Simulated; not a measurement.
A calculation on SnSe (Cmcm, No. 63; start COD 9008296; cell measured at 825 K) returned cohesive energy 3.54 eV/atom, band gap 0.29 eV.

Which level of theory produced these numbers?
(A) r²SCAN
(B) r²SCAN+rVV10
(C) LDA
(D) PBEsol

B, r²SCAN+rVV10

The others give: LDA 4.17 eV/atom, 0.00 eV; PBEsol 3.72 eV/atom, 0.02 eV; r²SCAN 3.32 eV/atom, 0.42 eV.

Unless a cell is named, each level is at its own relaxed cell (LDA 24.78, PBEsol 25.51, r²SCAN 27.35, r²SCAN+rVV10 26.46 Å³/atom).

Spin–orbit coupling is included only where a level's name says +SOC; with heavier elements it mostly lowers gaps and can invert bands. A gap of zero means that the bands touch or overlap. Density-functional gaps are differences of (generalised) Kohn–Sham levels.

Caveats: the relaxation could not lower the start's symmetry, so the cell can be a saddle point above a distorted one (LDA, PBEsol, r²SCAN, r²SCAN+rVV10). The program's density-functional and Hartree–Fock values are scalar-relativistic unless marked +SOC, with PAW data made under PBE.
